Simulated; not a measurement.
Starting structure for SiH3 on the 1x1 (111) surface of fcc Ag, one in a 2x2 cell, started at the site 'hollow Ag-Ag-Ag over Ag at depth 4.7 Å'.

```xyz
20
Lattice="5.8668 0.0000 0.0000 -2.9334 5.0808 0.0000 0.0000 0.0000 26.5000" Properties=species:S:1:pos:R:3 pbc="T T T"
Ag     0.0000     1.6936     9.6916
Ag    -1.4667     4.2340     9.6916
Ag     2.9334     1.6936     9.6916
Ag     1.4667     4.2340     9.6916
Ag     1.4667     0.8468    12.0709
Ag     0.0000     3.3872    12.0709
Ag     4.4001     0.8468    12.0709
Ag     2.9334     3.3872    12.0709
Ag     0.0000     0.0000    14.4291
Ag    -1.4667     2.5404    14.4291
Ag     2.9334     0.0000    14.4291
Ag     1.4667     2.5404    14.4291
Ag     0.0000     1.6936    16.8084
Ag    -1.4667     4.2340    16.8084
Ag     2.9334     1.6936    16.8084
Ag     1.4667     4.2340    16.8084
Si     1.4667     0.8468    18.7884
H      2.8667     0.8468    19.2884
H      0.7667     2.0592    19.2884
H      0.7667    -0.3656    19.2884
```

Calculation: PBE (plane waves to 420 eV, PAW).

Model: 20-atom slab, 7.1 Å thick at the start under the adsorbate (thin: gaps and levels are the slab's own), 6x6x1 mesh, Fermi-Dirac 0.1 eV, dipole correction, 8 atoms held, the rest relaxed; symmetry of the start imposed; spin-polarised, no spin-orbit, no U, no dispersion correction. Held atoms (counted from 1): 1, 2, 3, 4, 5, 6, 7, 8.

### Question
Which atoms move most when this structure relaxes, how far, and what energy is gained?

### Answer
the energy falls by 0.27 eV. The run ends with a moment of 0.0 μB a cell. At the end it is bonded to 3 Ag. In PBE it is, or lies within 0.03 eV of, the lowest of the starts that converged. Moves over a fifth of the largest (Å, atoms counted from 1):

```csv
atom,Δx,Δy,Δz
H18,-0.20,0.67,0.31
H19,-0.49,-0.51,0.31
H20,0.68,-0.17,0.31
Si17,0.00,0.00,0.21
```

Path of the relaxation:

| step | E − E_final (eV) | largest force component (eV/Å) |
|---|---|---|
| 1 | 0.266 | 0.404 |
| 2 | 0.101 | 0.232 |
| 3 | 0.061 | 0.205 |
| 4 | 0.031 | 0.043 |
| 6 | 0.006 | 0.161 |
| 7 | 0.000 | 0.018 |
| 8 | 0.000 | 0.018 |
| 9 | 0.000 | 0.008 |
